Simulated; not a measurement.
Start of a relaxation of CoAl (1 1 0) on beta Si3N4 (1 0 0) (film strained to the substrate, started from cuts of the bulks and a machine-learned relaxation; slabs Si10N16 and Al10Co10, which can lie off the formulas), prepared with a machine-learned potential:

```yaml
crystal:
  lattice:
    - [2.92660, 0.00000, 0.03604]
    - [2.92660, 7.66371, 0.03008]
    - [1.02102, 3.17573, 22.72877]
  atoms:
    - { symbol: Si, position: [0.58921, 0.14963, 0.19878] }
    - { symbol: Si, position: [0.06487, 0.23293, 0.07860] }
    - { symbol: Si, position: [0.19232, 0.54955, 0.19025] }
    - { symbol: Si, position: [0.66587, 0.63202, 0.07316] }
    - { symbol: N, position: [0.87198, 0.44352, 0.03918] }
    - { symbol: N, position: [0.38036, 0.34138, 0.23193] }
    - { symbol: N, position: [0.19716, 0.03247, 0.21907] }
    - { symbol: N, position: [0.58167, 0.19618, 0.12151] }
    - { symbol: N, position: [0.21006, 0.12238, 0.01713] }
    - { symbol: N, position: [0.06603, 0.74194, 0.05116] }
    - { symbol: N, position: [0.00436, 0.71726, 0.23423] }
    - { symbol: N, position: [0.68555, 0.57491, 0.14898] }
    - { symbol: Si, position: [0.39609, 0.81640, 0.25491] }
    - { symbol: Si, position: [0.08932, 0.50865, 0.48954] }
    - { symbol: Si, position: [0.55375, 0.60150, 0.37290] }
    - { symbol: Si, position: [0.35079, 0.33473, 0.30848] }
    - { symbol: Si, position: [0.69451, 0.90679, 0.48498] }
    - { symbol: Si, position: [0.15877, 0.00092, 0.36505] }
    - { symbol: N, position: [0.36626, 0.80984, 0.33145] }
    - { symbol: N, position: [0.88959, 0.69538, 0.52403] }
    - { symbol: N, position: [0.69169, 0.39659, 0.51061] }
    - { symbol: N, position: [0.06177, 0.57486, 0.41409] }
    - { symbol: N, position: [0.74206, 0.43439, 0.32871] }
    - { symbol: N, position: [0.54951, 0.11916, 0.34522] }
    - { symbol: N, position: [0.55363, 0.01009, 0.54785] }
    - { symbol: N, position: [0.17161, 0.94946, 0.44236] }
    - { symbol: Al, position: [0.64442, 0.39266, 0.59476] }
    - { symbol: Al, position: [0.14490, 0.89458, 0.59505] }
    - { symbol: Co, position: [0.89211, 0.63969, 0.60645] }
    - { symbol: Co, position: [0.39100, 0.13742, 0.61050] }
    - { symbol: Al, position: [0.88780, 0.09882, 0.69465] }
    - { symbol: Al, position: [0.38876, 0.59943, 0.69261] }
    - { symbol: Co, position: [0.13794, 0.35115, 0.68982] }
    - { symbol: Co, position: [0.63793, 0.84965, 0.69149] }
    - { symbol: Al, position: [0.13451, 0.81014, 0.78217] }
    - { symbol: Al, position: [0.63367, 0.31196, 0.78131] }
    - { symbol: Co, position: [0.38428, 0.06092, 0.78203] }
    - { symbol: Co, position: [0.88428, 0.56096, 0.78166] }
    - { symbol: Al, position: [0.38109, 0.52333, 0.87063] }
    - { symbol: Al, position: [0.88050, 0.02429, 0.86951] }
    - { symbol: Co, position: [0.63075, 0.77212, 0.87332] }
    - { symbol: Co, position: [0.13096, 0.27341, 0.87216] }
    - { symbol: Al, position: [0.62344, 0.23077, 0.96908] }
    - { symbol: Al, position: [0.12321, 0.73335, 0.96731] }
    - { symbol: Co, position: [0.87579, 0.48600, 0.95672] }
    - { symbol: Co, position: [0.37512, 0.98871, 0.95396] }
```

All values below come from PBE (plane waves to 420 eV, PAW). Scalar-relativistic, without spin–orbit coupling; the runs are not spin-polarised. Its k-point mesh 9×4×1, Fermi–Dirac width 0.05 eV.

Held fixed: cell quantities a, b, gamma; free forces relaxed under 0.04 eV/Å.

**Question.** What does it relax into, and how much energy is released?

**Answer.** The energy falls by 2.555 eV, and the end has space group P-1.

```yaml
crystal:
  lattice:
    - [2.92505, -0.00275, 0.10164]
    - [2.90968, 7.63359, 0.74860]
    - [1.52437, 5.09891, 22.94269]
  atoms:
    - { symbol: Si, position: [0.57007, 0.18102, 0.20209] }
    - { symbol: Si, position: [0.02163, 0.31097, 0.08113] }
    - { symbol: Si, position: [0.18975, 0.58917, 0.18511] }
    - { symbol: Si, position: [0.65695, 0.71915, 0.06419] }
    - { symbol: N, position: [0.83715, 0.53570, 0.03309] }
    - { symbol: N, position: [0.37346, 0.36459, 0.23175] }
    - { symbol: N, position: [0.18300, 0.05265, 0.22301] }
    - { symbol: N, position: [0.52870, 0.27086, 0.12445] }
    - { symbol: N, position: [0.14768, 0.19181, 0.03007] }
    - { symbol: N, position: [0.05922, 0.84295, 0.03996] }
    - { symbol: N, position: [0.00599, 0.73030, 0.23142] }
    - { symbol: N, position: [0.68049, 0.63410, 0.14205] }
    - { symbol: Si, position: [0.40182, 0.81534, 0.25427] }
    - { symbol: Si, position: [0.10230, 0.41704, 0.49926] }
    - { symbol: Si, position: [0.56952, 0.54706, 0.37834] }
    - { symbol: Si, position: [0.35749, 0.32089, 0.30918] }
    - { symbol: Si, position: [0.73777, 0.82522, 0.48232] }
    - { symbol: Si, position: [0.18927, 0.95520, 0.36136] }
    - { symbol: N, position: [0.38584, 0.77163, 0.33170] }
    - { symbol: N, position: [0.92229, 0.60049, 0.53037] }
    - { symbol: N, position: [0.70002, 0.29324, 0.52349] }
    - { symbol: N, position: [0.07879, 0.50212, 0.42140] }
    - { symbol: N, position: [0.75331, 0.40594, 0.33203] }
    - { symbol: N, position: [0.57633, 0.08357, 0.34045] }
    - { symbol: N, position: [0.61160, 0.94436, 0.53338] }
    - { symbol: N, position: [0.23072, 0.86531, 0.43900] }
    - { symbol: Al, position: [0.55863, 0.49512, 0.59766] }
    - { symbol: Al, position: [0.00728, 0.02969, 0.56412] }
    - { symbol: Co, position: [0.81666, 0.73086, 0.60612] }
    - { symbol: Co, position: [0.42074, 0.22286, 0.61104] }
    - { symbol: Al, position: [0.88354, 0.14808, 0.69396] }
    - { symbol: Al, position: [0.35625, 0.65144, 0.69151] }
    - { symbol: Co, position: [0.11133, 0.40182, 0.69251] }
    - { symbol: Co, position: [0.61911, 0.90340, 0.68694] }
    - { symbol: Al, position: [0.13150, 0.81864, 0.77952] }
    - { symbol: Al, position: [0.62744, 0.31750, 0.78393] }
    - { symbol: Co, position: [0.37946, 0.06807, 0.78173] }
    - { symbol: Co, position: [0.87947, 0.56807, 0.78172] }
    - { symbol: Al, position: [0.40272, 0.48470, 0.87194] }
    - { symbol: Al, position: [0.87541, 0.98805, 0.86950] }
    - { symbol: Co, position: [0.64764, 0.73432, 0.87093] }
    - { symbol: Co, position: [0.13984, 0.23273, 0.87653] }
    - { symbol: Al, position: [0.75200, 0.10648, 0.99933] }
    - { symbol: Al, position: [0.20025, 0.64115, 0.96575] }
    - { symbol: Co, position: [0.94233, 0.40532, 0.95734] }
    - { symbol: Co, position: [0.33850, 0.91330, 0.95241] }
```
